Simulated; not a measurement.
GeSiC2 (model structure, from the AlGaN2 type, P-4m2, No. 115), treated with G0W0@PBEsol (plane waves, hard PAW, contour deformation).

The same calculation (at the PBEsol cell, 11.088 Å³/atom) with different numerical settings; throughout: k mesh 2×2×2:

```tsv
run	response cutoff (eV)	empty bands	quasiparticle gap on the mesh (eV)	quasiparticle gap at Γ (eV)	rough time
1	100	185	1.733	2.123	20 core-s
2	150	340	1.864	2.243	40 core-s
3	200	523	1.926	2.301	80 core-s
4	250	731	1.960	2.331	5 core-min
5	300	961	1.978	2.347	5 core-min
6	400	1480	(withheld)	(withheld)	10 core-min
```

### Question
What belongs in the gaps?

### Answer

- 6, quasiparticle gap on the mesh (eV): 1.999
- 6, quasiparticle gap at Γ (eV): 2.366

In the column quasiparticle gap on the mesh (eV) the first row differs from the last by -0.266 and the next to last by -0.021.

The last row is no converged limit: other settings stay fixed.

Spin–orbit coupling is not included.

Note: filled d or f shells below the valence bands can shift G0W0 gaps through exchange with them, which wasn't tested here.

A model structure was made by putting elements into a prototype or built by hand; it is no filed structure, need not be a known phase, and can be a saddle point held by its symmetry.
